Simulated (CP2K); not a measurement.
CP2K run on GaN (Fm-3m, 2 atoms in the cell): self-consistent single point.

Method: PBEsol, GAPW, pob-TZVP-rev2 basis, all electrons, non-relativistic run with CP2K 2026.2.

The change in words: lattice scaled by 0.98; METHOD: GPW → GAPW; CUTOFF: 600 Ry → 400 Ry; ADDED_MOS: 4 → 7; Ga/BASIS_SET: DZVP-MOLOPT-SR-GTH-q13 → pob-TZVP-rev2; Ga/POTENTIAL: GTH-PBE-q13 → ALL; N/BASIS_SET: DZVP-MOLOPT-SR-GTH-q5 → pob-TZVP-rev2; and 1 further keys. Reference geometry:
```
CELL_PARAMETERS angstrom
      3.02874     0.00000     0.00000
      1.51437     2.62296     0.00000
      1.51437     0.87432     2.47295
ATOMIC_POSITIONS crystal
  Ga 0.00000 0.00000 0.00000
  N  0.50000 0.50000 0.50000
```

Reference input (self-consistent single point, DFT PBEsol, GPW, DZVP-MOLOPT-SR-GTH basis, GTH-PBE potentials (GTH_POTENTIALS)): CUTOFF = 600 Ry; REL_CUTOFF = 50 Ry; SMEAR/METHOD = FERMI_DIRAC; ELECTRONIC_TEMPERATURE = 116.05 K; KPOINTS/SCHEME = MONKHORST-PACK 4 4 4; GAMMA_CENTERED = T; XC_FUNCTIONAL = PBE:PBESOL; Ga/BASIS_SET = DZVP-MOLOPT-SR-GTH-q13; Ga/POTENTIAL = GTH-PBE-q13; N/BASIS_SET = DZVP-MOLOPT-SR-GTH-q5; N/POTENTIAL = GTH-PBE-q5; METHOD = GPW. This run's input differs from it in these lines:

```diff
@@ -9,6 +9,6 @@
   &DFT
-    BASIS_SET_FILE_NAME BASIS_MOLOPT
-    POTENTIAL_FILE_NAME GTH_POTENTIALS
+    BASIS_SET_FILE_NAME BASIS_pob
+    POTENTIAL_FILE_NAME POTENTIAL
     &QS
-      METHOD GPW
+      METHOD GAPW
       EPS_DEFAULT 1E-10
@@ -16,3 +16,3 @@
     &MGRID
-      CUTOFF 600
+      CUTOFF 400
       REL_CUTOFF 50
@@ -24,3 +24,3 @@
       MAX_SCF 100
-      ADDED_MOS 4
+      ADDED_MOS 7
       &DIAGONALIZATION
@@ -67,5 +67,5 @@
     &CELL
-      A 3.02873800 0.00000000 0.00000000
-      B 1.51436900 2.62296400 0.00000000
-      C 1.51436900 0.87432100 2.47295400
+      A 2.96816300 0.00000000 0.00000000
+      B 1.48408100 2.57050400 0.00000000
+      C 1.48408100 0.85683500 2.42349500
       PERIODIC XYZ
@@ -78,8 +78,8 @@
     &KIND Ga
-      BASIS_SET DZVP-MOLOPT-SR-GTH-q13
-      POTENTIAL GTH-PBE-q13
+      BASIS_SET pob-TZVP-rev2
+      POTENTIAL ALL
     &END KIND
     &KIND N
-      BASIS_SET DZVP-MOLOPT-SR-GTH-q5
-      POTENTIAL GTH-PBE-q5
+      BASIS_SET pob-TZVP-rev2
+      POTENTIAL ALL
     &END KIND
```

Output (repeated stretches shortened):

```
 SCF WAVEFUNCTION OPTIMIZATION

  Step     Update method      Time    Convergence         Total energy    Change
     1 NoMix/Diag. 0.20E+00      -     3.10025964     -1978.0871271877 -1.98E+03
     2 Broy./Diag. 0.20E+00      -     0.05118127     -1977.9733543659  1.14E-01
     3 Broy./Diag. 0.20E+00      -     0.10296027     -1978.3411407422 -3.68E-01
     4 Broy./Diag. 0.20E+00      -     0.10345456     -1977.5927774091  7.48E-01
     5 Broy./Diag. 0.20E+00      -     0.16022523     -1978.1098211162 -5.17E-01
     6 Broy./Diag. 0.20E+00      -     0.21068331     -1976.7117739279  1.40E+00
   [... 90 lines left out ...]
    97 Broy./Diag. 0.20E+00      -     3.13065258     -1999.2277008118 -4.37E+01
    98 Broy./Diag. 0.20E+00      -     3.13065091     -1955.5185738727  4.37E+01
    99 Broy./Diag. 0.20E+00      -     3.13064319     -1999.2262206608 -4.37E+01
   100 Broy./Diag. 0.20E+00      -     3.13063765     -1955.5171880954  4.37E+01
  Leaving inner SCF loop after reaching   100 steps.

  Overlap energy of the core charge distribution:               0.00000000103500
  Self energy of the core charge distribution:               -601.05079081399469
  Core Hamiltonian energy:                                  -1522.88372977151926
  Hartree energy:                                              55.74723845343661
   [... lines left out ...]
  Fermi energy:                                                 0.95582580758479
  Total energy:                                             -1955.51718809536032
   [... lines left out ...]
 *  /   \                                                                      *
 * [ABORT]                                                                     *
 *  \___/     SCF run NOT converged. To continue the calculation regardless,   *
 *    |             please set the keyword IGNORE_CONVERGENCE_FAILURE.         *
 *  O/|                                                                        *
 * /| |                                                                        *
 * / \                                                            qs_scf.F:702 *
 *******************************************************************************

 ===== Routine Calling Stack =====

            4 scf_env_do_scf
            3 qs_energies
            2 qs_forces
            1 CP2K
Abort(1) on node 0 (rank 0 in comm 0): application called MPI_Abort(MPI_COMM_WORLD, 1) - process 0
```

The run ended unconverged after 100 iterations. 

The starting cell comes from a database of computed structures (which also holds hypothetical and non-ambient phases and stackings), without a prior relaxation at this level. Its lattice was rescaled by up to half a per cent. For this run, on top of that: lattice scaled by 0.98. The total energy still jumps by about 44 hartree from one step to the next at the end, so neither it nor the Fermi energy is a usable result.

Cost on one core of a shared machine: roughly 3 min.
